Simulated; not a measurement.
**Na: response to strain**

Start from Na in the bcc (W type) structure (space group Im-3m, No. 229; relaxed with 0.1 eV smearing).

Na is taken in the cubic space group Im-3m (No. 229), the bcc (W type) structure, Pearson symbol cI2. Conventional cell: a = b = c = 4.1735 Å, α = β = γ = 90.00°. Na on 2a sees 8 Na at 3.614 Å and 6 Na at 4.173 Å. (Neighbours: up to the widest gap in distance over summed covalent radii, below 1.35, at either atom.)
(The calculation used a cell of 1 atom; values per cell refer to that cell.)

Strains are applied to the cell and any free atomic positions relax.

All numbers come from Kohn–Sham DFT with the PBEsol functional, run with PAW and 420 eV plane waves, no spin-orbit coupling.

Notes on the quantities. energy relative to the base: free energy F.

```tsv
case	volume per atom	pressure	energy relative to the base
base	36.35 Å³	0.0 GPa	0 meV/atom
isotropic strain −3.00 %	33.17 Å³	0.8 GPa	+7.8 meV/atom
isotropic strain −2.50 %	33.69 Å³	0.7 GPa	+5.3 meV/atom
isotropic strain −1.50 %	34.74 Å³	0.4 GPa	+1.9 meV/atom
isotropic strain −1.00 %	35.27 Å³	0.2 GPa	+0.8 meV/atom
isotropic strain −0.50 %	35.80 Å³	0.1 GPa	+0.2 meV/atom
isotropic strain +0.50 %	36.89 Å³	-0.1 GPa	+0.2 meV/atom
isotropic strain +2.00 %	38.57 Å³	-0.4 GPa	+3.0 meV/atom
isotropic strain +2.50 %	39.14 Å³	-0.5 GPa	+4.7 meV/atom
isotropic strain +3.00 %	39.72 Å³	-0.6 GPa	+6.7 meV/atom
```

Stability against distortions was not tested.
